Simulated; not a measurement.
# A computed series for ZnGeP2: response to strain

Consider ZnGeP₂ in the chalcopyrite structure (space group I-42d, No. 122; a = 5.374 Å, c = 10.625 Å).

Strains are applied to the cell and any free atomic positions relax.

All numbers come from LDA (plane waves to 420 eV, PAW, without spin-orbit coupling).

Notes on the quantities. energy relative to the base: free energy F.

| change | hole mass | energy relative to the base | band gap | shortest interatomic distance | smallest direct gap |
|---|---|---|---|---|---|
| base | 0.099 mₑ along c, 0.32 mₑ across (at Γ) | 0 meV/atom | 1.00 eV | 2.317 Å | 1.18 eV |
| isotropic strain −3.00 % | 0.13 mₑ along c, 0.28 mₑ across (at Γ) | (withheld) | 0.85 eV | 2.244 Å | 0.97 eV |
| isotropic strain −2.25 % | (withheld) | +26 meV/atom | 0.89 eV | 2.263 Å | 1.02 eV |
| isotropic strain −1.50 % | (withheld) | +11 meV/atom | 0.93 eV | 2.282 Å | 1.08 eV |
| isotropic strain −0.75 % | 0.11 mₑ along c, 0.31 mₑ across (at Γ) | +2.7 meV/atom | 0.97 eV | 2.301 Å | (withheld) |

Question: What belongs in the blanks?

Answer: 
- isotropic strain −3.00 %, energy relative to the base: +48 meV/atom
- isotropic strain −2.25 %, hole mass: 0.12 mₑ along c, 0.29 mₑ across (at Γ)
- isotropic strain −1.50 %, hole mass: 0.12 mₑ along c, 0.30 mₑ across (at Γ)
- isotropic strain −0.75 %, smallest direct gap: 1.13 eV

Masses are band curvatures over ±0.01 Å⁻¹ around the edge. No phonon test of stability was made.

The program is a code for electronic structure.
